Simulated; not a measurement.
A bare Rh wire along [100], 45 atoms a period, off equilibrium:

```
CELL_PARAMETERS angstrom
     22.50000     0.00000     0.00000
      0.00000    22.50000     0.00000
      0.00000     0.00000     3.83000
ATOMIC_POSITIONS crystal
  Rh 0.24467 0.32978 0.50000
  Rh 0.24467 0.41489 0.00000
  Rh 0.24467 0.50000 0.50000
  Rh 0.24467 0.58511 0.00000
  Rh 0.24467 0.67022 0.50000
  Rh 0.32978 0.24467 0.50000
  Rh 0.32978 0.32978 0.00000
  Rh 0.32978 0.41489 0.50000
  Rh 0.32978 0.50000 0.00000
  Rh 0.32978 0.58511 0.50000
  Rh 0.32978 0.67022 0.00000
  Rh 0.32978 0.75533 0.50000
  Rh 0.41489 0.24467 0.00000
  Rh 0.41489 0.32978 0.50000
  Rh 0.41489 0.41489 0.00000
  Rh 0.41489 0.50000 0.50000
  Rh 0.41489 0.58511 0.00000
  Rh 0.41489 0.67022 0.50000
  Rh 0.41489 0.75533 0.00000
  Rh 0.50000 0.24467 0.50000
  Rh 0.50000 0.32978 0.00000
  Rh 0.50000 0.41489 0.50000
  Rh 0.50000 0.50000 0.00000
  Rh 0.50000 0.58511 0.50000
  Rh 0.50000 0.67022 0.00000
  Rh 0.50000 0.75533 0.50000
  Rh 0.58511 0.24467 0.00000
  Rh 0.58511 0.32978 0.50000
  Rh 0.58511 0.41489 0.00000
  Rh 0.58511 0.50000 0.50000
  Rh 0.58511 0.58511 0.00000
  Rh 0.58511 0.67022 0.50000
  Rh 0.58511 0.75533 0.00000
  Rh 0.67022 0.24467 0.50000
  Rh 0.67022 0.32978 0.00000
  Rh 0.67022 0.41489 0.50000
  Rh 0.67022 0.50000 0.00000
  Rh 0.67022 0.58511 0.50000
  Rh 0.67022 0.67022 0.00000
  Rh 0.67022 0.75533 0.50000
  Rh 0.75533 0.32978 0.50000
  Rh 0.75533 0.41489 0.00000
  Rh 0.75533 0.50000 0.50000
  Rh 0.75533 0.58511 0.00000
  Rh 0.75533 0.67022 0.50000
```

All values below come from PBE (plane waves to 420 eV, PAW). Mesh 1×1×16. No spin polarisation, so a magnetic state wasn't tested. Periodic along z alone, with about 11 Å of vacuum beside it. An idealised model, cut from the bulk lattice. Fermi–Dirac width 0.05 eV.

Task: What forces act on the atoms (eV/Å, in the order given)?

Result: 
```json
[
 {"atom": "Rh1", "Fx": "1.016", "Fy": "0.659", "Fz": "0.000"},
 {"atom": "Rh2", "Fx": "0.574", "Fy": "-0.151", "Fz": "0.000"},
 {"atom": "Rh3", "Fx": "0.703", "Fy": "0.000", "Fz": "0.000"},
 {"atom": "Rh4", "Fx": "0.574", "Fy": "0.151", "Fz": "0.000"},
 {"atom": "Rh5", "Fx": "1.016", "Fy": "-0.659", "Fz": "0.000"},
 {"atom": "Rh6", "Fx": "0.659", "Fy": "1.016", "Fz": "0.000"},
 {"atom": "Rh7", "Fx": "-0.525", "Fy": "-0.525", "Fz": "0.000"},
 {"atom": "Rh8", "Fx": "-0.465", "Fy": "-0.233", "Fz": "0.000"},
 {"atom": "Rh9", "Fx": "-0.332", "Fy": "0.000", "Fz": "0.000"},
 {"atom": "Rh10", "Fx": "-0.465", "Fy": "0.233", "Fz": "0.000"},
 {"atom": "Rh11", "Fx": "-0.525", "Fy": "0.525", "Fz": "0.000"},
 {"atom": "Rh12", "Fx": "0.659", "Fy": "-1.016", "Fz": "0.000"},
 {"atom": "Rh13", "Fx": "-0.151", "Fy": "0.574", "Fz": "0.000"},
 {"atom": "Rh14", "Fx": "-0.233", "Fy": "-0.465", "Fz": "0.000"},
 {"atom": "Rh15", "Fx": "0.072", "Fy": "0.072", "Fz": "0.000"},
 {"atom": "Rh16", "Fx": "-0.308", "Fy": "0.000", "Fz": "0.000"},
 {"atom": "Rh17", "Fx": "0.072", "Fy": "-0.072", "Fz": "0.000"},
 {"atom": "Rh18", "Fx": "-0.233", "Fy": "0.465", "Fz": "0.000"},
 {"atom": "Rh19", "Fx": "-0.151", "Fy": "-0.574", "Fz": "0.000"},
 {"atom": "Rh20", "Fx": "0.000", "Fy": "0.703", "Fz": "0.000"},
 {"atom": "Rh21", "Fx": "0.000", "Fy": "-0.332", "Fz": "0.000"},
 {"atom": "Rh22", "Fx": "0.000", "Fy": "-0.308", "Fz": "0.000"},
 {"atom": "Rh23", "Fx": "0.000", "Fy": "0.000", "Fz": "0.000"},
 {"atom": "Rh24", "Fx": "0.000", "Fy": "0.308", "Fz": "0.000"},
 {"atom": "Rh25", "Fx": "0.000", "Fy": "0.332", "Fz": "0.000"},
 {"atom": "Rh26", "Fx": "0.000", "Fy": "-0.703", "Fz": "0.000"},
 {"atom": "Rh27", "Fx": "0.151", "Fy": "0.574", "Fz": "0.000"},
 {"atom": "Rh28", "Fx": "0.233", "Fy": "-0.465", "Fz": "0.000"},
 {"atom": "Rh29", "Fx": "-0.072", "Fy": "0.072", "Fz": "0.000"},
 {"atom": "Rh30", "Fx": "0.308", "Fy": "0.000", "Fz": "0.000"},
 {"atom": "Rh31", "Fx": "-0.072", "Fy": "-0.072", "Fz": "0.000"},
 {"atom": "Rh32", "Fx": "0.233", "Fy": "0.465", "Fz": "0.000"},
 {"atom": "Rh33", "Fx": "0.151", "Fy": "-0.574", "Fz": "0.000"},
 {"atom": "Rh34", "Fx": "-0.659", "Fy": "1.016", "Fz": "0.000"},
 {"atom": "Rh35", "Fx": "0.525", "Fy": "-0.525", "Fz": "0.000"},
 {"atom": "Rh36", "Fx": "0.465", "Fy": "-0.233", "Fz": "0.000"},
 {"atom": "Rh37", "Fx": "0.332", "Fy": "0.000", "Fz": "0.000"},
 {"atom": "Rh38", "Fx": "0.465", "Fy": "0.233", "Fz": "0.000"},
 {"atom": "Rh39", "Fx": "0.525", "Fy": "0.525", "Fz": "0.000"},
 {"atom": "Rh40", "Fx": "-0.659", "Fy": "-1.016", "Fz": "0.000"},
 {"atom": "Rh41", "Fx": "-1.016", "Fy": "0.659", "Fz": "0.000"},
 {"atom": "Rh42", "Fx": "-0.574", "Fy": "-0.151", "Fz": "0.000"},
 {"atom": "Rh43", "Fx": "-0.703", "Fy": "0.000", "Fz": "0.000"},
 {"atom": "Rh44", "Fx": "-0.574", "Fy": "0.151", "Fz": "0.000"},
 {"atom": "Rh45", "Fx": "-1.016", "Fy": "-0.659", "Fz": "0.000"}
]
```
